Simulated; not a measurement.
Cell and atoms of molten Si24Te36: The frame is taken from the liquid, at a set temperature of 1300 K (mean kinetic temperature of the stretch 1379 K), run with the CHGNet potential and a short-range wall. The volume is set by the preparation, not predicted. It is a model cell: composition and starting density were chosen by hand, and all elements were melted together. Levels lie close to the Fermi energy in this frame, and no moments were tried. The stretch lasted under a few ps.

```xyz
60
Lattice="12.3294 0.0000 0.0000 0.0000 12.3294 0.0000 0.0000 0.0000 12.3294" Properties=species:S:1:pos:R:3 pbc="T T T"
Si     1.1222     5.8823     0.3293
Si     9.9543    11.6961     4.9957
Si    10.4378     3.9999     4.6127
Si     9.3765     3.9489    11.7799
Si     6.4464     2.3577     2.3015
Si     2.8486     1.3585     1.6964
Si     2.3012     0.5949     6.4974
Si     0.1984     3.1541     7.5010
Si    11.0779    10.1203     8.9713
Si     7.5342     5.9014     8.4484
Si     7.3203     9.6341     1.4645
Si     9.7661     0.4921    11.9949
Si     0.3990     4.1178     5.3415
Si     9.1750    10.8828     1.1768
Si     5.3618     7.4281     7.3009
Si     2.1775     7.7393     1.0531
Si    11.2356     6.8587     4.2609
Si    11.2328     5.3978    11.8189
Si     0.5160     6.3549     5.6006
Si    11.3494     4.2614     9.6326
Si     5.0512     5.4793     9.3387
Si     3.9849    10.9781     5.4748
Si     8.1852     1.9904    11.2461
Si     9.1333     7.5921     4.6402
Te    11.7996     9.6957     6.2555
Te     1.1612     0.0825     9.0490
Te     5.6012     0.3378     0.6448
Te     0.8305     5.7883     8.5207
Te     4.6651     4.1698     2.5080
Te     8.9626     6.9574    10.6114
Te     6.5809     9.0510     8.7720
Te     2.6047     2.5455     4.3673
Te     5.4444    11.0019    10.7924
Te     4.6257     8.8220     0.3302
Te     8.3406    10.0647     5.9969
Te     8.7744     2.0731     5.2028
Te    11.0382     9.9963    11.8819
Te     6.7770     7.4967     3.2638
Te     6.4880     5.2419     6.1266
Te     4.0536     1.4342     8.4525
Te     0.3942     3.3887     2.6813
Te     3.1751     9.7645     3.4035
Te     5.6821     3.2049    11.1265
Te     9.3904     7.5906     7.9541
Te     2.2068     6.7240     3.7990
Te    10.0004     0.2888     9.2722
Te     6.0083     2.6581     7.1815
Te     5.2672     0.6909     4.4225
Te    12.1064     1.2545     6.0170
Te     1.1447    11.5067     2.0907
Te     9.2144     3.6347     8.4523
Te     6.2543     5.9301    11.6925
Te     1.3307     2.4444    10.4527
Te     8.7367     1.1032     2.0896
Te     3.2694     9.0649     7.2176
Te     1.6975     7.8915    10.8225
Te     3.5240     5.1708     7.5137
Te    12.0563     1.1983     0.4158
Te    10.7942     7.0735     1.6050
Te     8.7292     5.3279     2.9506
```

The numbers are results of PBE, scalar-relativistic without spin-orbit coupling, PAW (unnamed code default set, large-core Te) (plane waves to 420 eV), not measurements. Sampling: one k-point at (1/4, 1/4, 1/4); Fermi-Dirac width 0.1 eV; no spin polarisation. One k-point is coarse where levels lie close to the Fermi energy, as here: forces can move by some tenths of an eV/Å on a denser mesh.

**Question.** What static pressure (without the ions' kinetic part) does the frame have on this sampling and cutoff?

**Answer.** 1.16 GPa

**Question.** Which atoms bear the largest forces, and how large is the r.m.s. force component?

**Answer.** Si21 (2.67 eV/Å along [0.86, 0.07, 0.51]), Si19 (2.55 eV/Å along [0.63, 0.35, 0.70]), Si11 (2.36 eV/Å along [-0.87, -0.49, 0.10]), Te44 (2.19 eV/Å along [0.62, 0.36, -0.70]), Te49 (2.06 eV/Å along [-0.46, -0.76, -0.45]), Te57 (2.00 eV/Å along [-0.68, -0.09, -0.72]), Si24 (1.87 eV/Å along [-0.84, 0.33, 0.44]), Si17 (1.82 eV/Å along [-0.62, 0.10, -0.78]). The r.m.s. component is 0.72 eV/Å.
